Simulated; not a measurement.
Structures of equal composition on the (111)A surface of zinc-blende ZnS (Zn plane on top): 2x2 In adatom at H3; 2x2 In adatom at T4. The slabs share one bottom face, and each structure is named by its start. These are constructed structures in small cells; real faces may alloy, dewet or reconstruct in larger ones, and not all known structures of the face are among them. Slabs of about 13 Å with all that they carry, Fermi-Dirac smearing of 0.025 eV. Bottom of the slabs: H caps. Relaxed from the named starts with such symmetry as they have, on meshes of like density; energies extrapolated to zero smearing; no spin-orbit coupling, no U. Spin-polarised runs, if any, are marked in brackets, and their order is one that fits the cell; the others ran without spin. Where a second, spin-polarised start was run, the lower counts.

Host crystal: zinc-blende ZnS, with a band gap (PBE, scalar-relativistic without spin-orbit coupling).

Computed with PBE (plane waves to 420 eV, PAW).

Question: Put the candidates in order of energy per 1x1 cell, lowest first, for PBE.

Answer: 2x2 In adatom at T4 (0.000 eV (1 In–S, 1 In–Zn bonds broke) [spin, 0.8 μB a cell], no gap over 0.04 eV on the mesh), 2x2 In adatom at H3 (0.014 eV [spin, 1.0 μB a cell], gap 0.34 eV on the mesh)
